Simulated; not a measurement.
Consider Mo vacancy in MoN (P-6m2), neutral cell. Level of theory: PBE, PAW (plane waves to 420 eV).

54-site cell at the relaxed PBE lattice, a 2×2×2 k-point mesh shifted by half a step along c, smearing 0.10 eV, spin-restricted, no finite-size correction. No zero-point or tunnelling terms. The host's phase is taken as given; its stability against other phases was not computed. Forms of the defect that were not tried may lie lower.

Barriers: single points on a 4×4×4 k-point mesh shifted by half a step along c at the bands' geometries (they differ from the bands' own by up to 0.10 eV, and are uncertain by about as much).

Relaxed starting cell (atoms counted from 1):

```xyz
53
Lattice="8.6191 0.0000 0.0000 -4.3096 7.4644 0.0000 0.0000 0.0000 8.5480" Properties=species:S:1:pos:R:3 pbc="T T T"
Mo    -0.0056     0.0057     2.7809
Mo    -0.0053     0.0055     5.7687
Mo    -1.4423     2.4837     0.0010
Mo    -1.4472     2.4863     2.8505
Mo    -1.4470     2.4862     5.6996
Mo    -2.8871     4.9861     0.0012
Mo    -2.8874     4.9815     2.8509
Mo    -2.8873     4.9812     5.6998
Mo     2.8591     0.0107     0.0007
Mo     2.8638     0.0130     2.8501
Mo     2.8636     0.0134     5.6993
Mo     1.4310     2.4841     0.0010
Mo     1.4355     2.4863     2.8504
Mo     1.4354     2.4865     5.6994
Mo    -0.0058     4.9819     0.0014
Mo    -0.0056     4.9816     2.8397
Mo    -0.0056     4.9819     5.7113
Mo     5.7486     0.0106     0.0013
Mo     5.7447     0.0131     2.8509
Mo     5.7446     0.0132     5.6999
Mo     4.3039     2.4937     0.0017
Mo     4.3038     2.4934     2.8509
Mo     4.3039     2.4936     5.7006
Mo     2.8757     4.9861     0.0010
Mo     2.8764     4.9812     2.8504
Mo     2.8764     4.9812     5.6996
N      1.4470     0.8444     1.4895
N      1.4313     0.8349     4.2752
N      1.4467     0.8444     7.0604
N     -0.0058     3.3085     1.3951
N     -0.0056     3.3243     4.2744
N     -0.0058     3.3085     7.1540
N     -1.4548     5.8187     1.3950
N     -1.4402     5.8102     4.2748
N     -1.4551     5.8185     7.1544
N      4.3038     0.8474     1.4396
N      4.3040     0.8306     4.2755
N      4.3040     0.8480     7.1106
N      2.8787     3.3164     1.4390
N      2.8643     3.3249     4.2746
N      2.8786     3.3165     7.1100
N      1.4436     5.8183     1.3962
N      1.4298     5.8101     4.2757
N      1.4433     5.8188     7.1554
N      7.1607     0.8443     1.4890
N      7.1769     0.8349     4.2745
N      7.1611     0.8441     7.0605
N      5.7291     3.3165     1.4415
N      5.7437     3.3248     4.2770
N      5.7289     3.3165     7.1122
N      4.3043     5.7926     1.4892
N      4.3039     5.8111     4.2748
N      4.3043     5.7925     7.0603
```

End state 1 differs by these moves (Å; atoms that move under 0.08 Å are left out):

| atom | element | Δx | Δy | Δz |
|---|---|---|---|---|
| 24 | Mo | 1.43 | 2.47 | 0.00 |
| 42 | N | -0.03 | 0.00 | 0.09 |
| 44 | N | -0.03 | 0.00 | -0.09 |
| 45 | N | 0.02 | -0.02 | -0.09 |
| 47 | N | 0.02 | -0.02 | 0.09 |

What forward and backward barriers to end state 1 does PBE, PAW give?

forward 2.57 eV, backward 2.57 eV; at the saddle point atom 24 has neighbours 2 N at 1.93, 2 N at 2.41 Å. The saddle point's order was not checked, and it lies on a symmetry element of the cell, where a band can be held.
